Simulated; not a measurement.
The starting structures come from a database of crystals and need not be the phases stable at ambient conditions.

 Where the default PAW files enter, the runs use the earlier of the program's two default sets.

Evanescent states of InP (P6_3mc, wurtzite, not sure to be the ambient phase, 4 atoms a cell, 25.7 Å³ an atom) along the normal of (110)

Calculation: r2SCAN (plane waves, PAW).

No gap correction and no spin-orbit coupling.

Energies count from the valence-band top; κ is the least over a 6×4 mesh across the current.

```json
[
 {"E (eV)": "0.04", "κ (1/Å)": "0.026", "where": "Γ"},
 {"E (eV)": "0.10", "κ (1/Å)": "0.044", "where": "Γ"},
 {"E (eV)": "0.17", "κ (1/Å)": "0.054", "where": "Γ"},
 {"E (eV)": "0.24", "κ (1/Å)": "0.062", "where": "Γ"},
 {"E (eV)": "0.32", "κ (1/Å)": "…", "where": "Γ"},
 {"E (eV)": "0.39", "κ (1/Å)": "…", "where": "Γ"},
 {"E (eV)": "0.46", "κ (1/Å)": "…", "where": "Γ"},
 {"E (eV)": "0.53", "κ (1/Å)": "…", "where": "Γ"},
 {"E (eV)": "0.59", "κ (1/Å)": "…", "where": "Γ"},
 {"E (eV)": "0.67", "κ (1/Å)": "…", "where": "Γ"},
 {"E (eV)": "0.73", "κ (1/Å)": "…", "where": "Γ"},
 {"E (eV)": "0.81", "κ (1/Å)": "…", "where": "Γ"},
 {"E (eV)": "0.88", "κ (1/Å)": "0.062", "where": "Γ"},
 {"E (eV)": "0.94", "κ (1/Å)": "0.054", "where": "Γ"},
 {"E (eV)": "1.01", "κ (1/Å)": "0.042", "where": "Γ"},
 {"E (eV)": "1.08", "κ (1/Å)": "0.020", "where": "Γ"}
]
```

### Question
Some entries are withheld; supply them.

### Answer

- 0.32, κ (1/Å): 0.067
- 0.39, κ (1/Å): 0.071
- 0.46, κ (1/Å): 0.074
- 0.53, κ (1/Å): 0.075
- 0.59, κ (1/Å): 0.075
- 0.67, κ (1/Å): 0.074
- 0.73, κ (1/Å): 0.072
- 0.81, κ (1/Å): 0.068
